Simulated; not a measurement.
Some atoms of an NVE trajectory of TiC (rock salt; ideal stoichiometry), cell Ti32C32, begun in the crystal structure [in the run: it stayed crystalline; mean temperature 2466 K (target 2550 K); density 4.49 g/cm³, volume +9 % from the start crystal's; mean pressure -1.9 GPa against a target of 0]; time step 1.0 fs, velocity Verlet. All values below come from PBE (plane waves, PAW). On the run's last frame a denser k-mesh moved the forces by 0.087 eV/Å rms, the static pressure by -0.26 GPa and the free energy by -9 meV/atom, which is about how far such values are converged.

| atom | mass (u) | x y z (Å) | v (Å/fs) | F (eV/Å) |
|---|---|---|---|---|
| C2 | 12.011 | 2.12876 2.48750 2.28461 | -0.003435 0.017027 -0.030456 | -4.0821 0.0145 0.8301 |
| C12 | 12.011 | -0.42931 2.28903 4.48804 | 0.000073 -0.022709 -0.003986 | 0.7297 1.7138 0.7831 |
| C27 | 12.011 | -0.54279 4.75983 6.60236 | -0.009932 -0.024207 -0.001105 | 1.3406 -1.2616 2.0080 |
| Ti31 | 47.867 | 1.96375 4.93678 6.94161 | 0.011815 0.000284 0.008029 | -2.1361 -2.2955 -1.9754 |
| C35 | 12.011 | 3.98256 0.34760 2.41942 | -0.015967 -0.007898 -0.008280 | 2.2158 -2.1710 -0.5706 |
| C44 | 12.011 | 4.02397 2.48324 4.54890 | 0.018644 0.006803 0.005528 | 0.9134 -0.5508 1.5136 |
| Ti53 | 47.867 | 4.21578 4.69961 0.32974 | -0.003694 -0.002912 -0.010351 | 0.0898 -1.2510 -1.6028 |
| C60 | 12.011 | 4.17400 6.83171 4.73945 | 0.015084 0.004862 0.003758 | -0.1710 0.2341 -0.7878 |

Q: Give their positions one step later.

A: x' = x + vΔt + FΔt²/(2m), with 1 eV/(Å·u) = 0.0096485 Å/fs².
```csv
atom,x' y' z' (Å)
C2,2.12369 2.50453 2.25449
C12,-0.42894 2.26701 4.48437
C27,-0.55218 4.73512 6.60206
Ti31,1.97535 4.93683 6.94944
C35,3.96749 0.33883 2.41091
C44,4.04298 2.48983 4.55503
Ti53,4.21210 4.69657 0.31923
C60,4.18902 6.83667 4.74289
```
